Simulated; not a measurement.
Thickness series in MoN

Base system: MoN in the rock salt structure (space group Fm-3m, No. 225; a = 4.336 Å; a model cell, its experimental status unchecked). Axes: x, y, z lie along the cube axes.

Free-standing slabs (2 atom(s) a layer) normal to the z axis with 15 Å of vacuum; in-plane cell held at bulk.

Calculations: PBE, PAW, 420 eV (spin-orbit coupling left out).

Notes on the quantities. layer's space group: with vacuum.

| change | layer's space group | thickness between the outermost nuclei | shortest interatomic distance |
|---|---|---|---|
| base | – | – | 216.8 pm |
| 1 layer | P4/mmm (No. 123) | – | 216.8 pm |
| 2 layers | P4/nmm (No. 129) | 2.34 Å | … |
| 3 layers | P4/mmm (No. 123) | 4.68 Å | … |
| 4 layers | P4/nmm (No. 129) | 6.94 Å | 204.1 pm |
| 5 layers | P4/mmm (No. 123) | 9.16 Å | … |
| 6 layers | P4/nmm (No. 129) | 11.42 Å | … |
| 7 layers | P4/mmm (No. 123) | 14.27 Å | 202.0 pm |

Question: Fill in the withheld entries from the trend.

Answer: 
- 2 layers, shortest interatomic distance: 207.6 pm
- 3 layers, shortest interatomic distance: 203.1 pm
- 5 layers, shortest interatomic distance: 201.5 pm
- 6 layers, shortest interatomic distance: 205.2 pm

Stability against distortions was not tested. All final runs are without spin polarisation. An odd electron count without spin: MoN. MoN has a high density of states at the Fermi level and may be magnetic at this level.
